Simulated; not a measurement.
# How the equilibrium lattice constant a of BaNbO2N (P4/mmm, No. 123, 5 atoms in the cell; start mp-1227828) moves with the method

No measured value is used here.

Q: Put these levels in order of the equilibrium lattice constant a that they give for BaNbO2N (P4/mmm, No. 123, 5 atoms in the cell; start mp-1227828), smallest first: LDA, PBEsol, r²SCAN.

A: LDA (4.054 Å), PBEsol (4.086 Å), r²SCAN (4.117 Å)

At all three levels the cell keeps the start's P4/mmm symmetry, so it can be a saddle point above a distorted one. Cutoffs differ between the levels. The program's density-functional and Hartree–Fock values are scalar-relativistic unless marked +SOC, with PAW data made under PBE.

A start named mp-… is a Materials Project structure, which need not be a measured phase.
